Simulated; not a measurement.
## 2 layers of PbI2, started at parallel, shifted by (1/3,2/3) (PbI2 octahedral (1T); facing atoms over hollows or bridges)

Levels used, each named beside its values: PBE+D3(BJ) (plane waves to 420 eV, PAW); PBE+D3(BJ) with spin-orbit coupling (plane waves to 420 eV, PAW); HSE06 (plane waves to 420 eV, PAW). Geometries and values that name no level are of the first. Values not marked SOC have no spin–orbit coupling. Its k-point mesh 9×9×1, Fermi–Dirac width 0.01 eV. HSE06 ran on meshes of its own (6×6×1); its edges and gaps are taken over the mesh and over extra points off it, mostly where PBE has its edges. A dipole correction is on.

The gap between facing atomic planes is 3.29 Å and the step of the vacuum level across the stack (top less bottom) is 0.00 eV. The interaction energy of the frozen layers comes out as -11.9 meV/Å² and the interaction energy without the D3 term at this geometry comes out as +1.5 meV/Å². The PBE gap over the mesh and listed points off it comes out as 2.47 eV, indirect (lowest direct gap 2.50 eV) and the valence and conduction edges under the vacuum level of the lower face is 6.25 and 3.78 eV. The HSE06 gap at the same geometry is 3.19 eV and the PBE+SOC gap at the same geometry is 1.66 eV.

```
CELL_PARAMETERS angstrom
      4.55003     0.00000     0.00000
     -2.27502     3.94044     0.00000
      0.00000     0.00000    28.58000
ATOMIC_POSITIONS crystal
  I  0.66667 0.33333 0.30945
  Pb 0.00000 0.00000 0.37602
  I  0.33333 0.66667 0.44237
  I  0.00000 0.00000 0.55762
  Pb 0.33333 0.66667 0.62398
  I  0.66667 0.33333 0.69055
```
